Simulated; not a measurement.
## BN (R3m, No. 160, layered rhombohedral BN, 2 atoms in the primitive cell; a and c are those of the hexagonal cell, with 6 atoms in three layers; start mp-13150): properties by level of theory

```csv
level (code),equilibrium lattice constant a (Å),c axis length (Å),cohesive energy (eV/atom)
PBE,2.512,12.854,7.02
PBEsol,2.504,10.476,7.38
r²SCAN+rVV10,2.500,9.757,6.96
```

Caveats: the relaxation could not lower the start's symmetry, so the cell can be a saddle point above a distorted one (PBE, PBEsol, r²SCAN+rVV10). The program's density-functional and Hartree–Fock values are scalar-relativistic unless marked +SOC, with PAW data made under PBE.

Free atoms are spin-polarised, in the lowest state found; at levels without +SOC their spin–orbit coupling is left out.

Computed values are for the static lattice.

A start named mp-… is a Materials Project structure, which need not be a measured phase.

The program is an electronic-structure code.
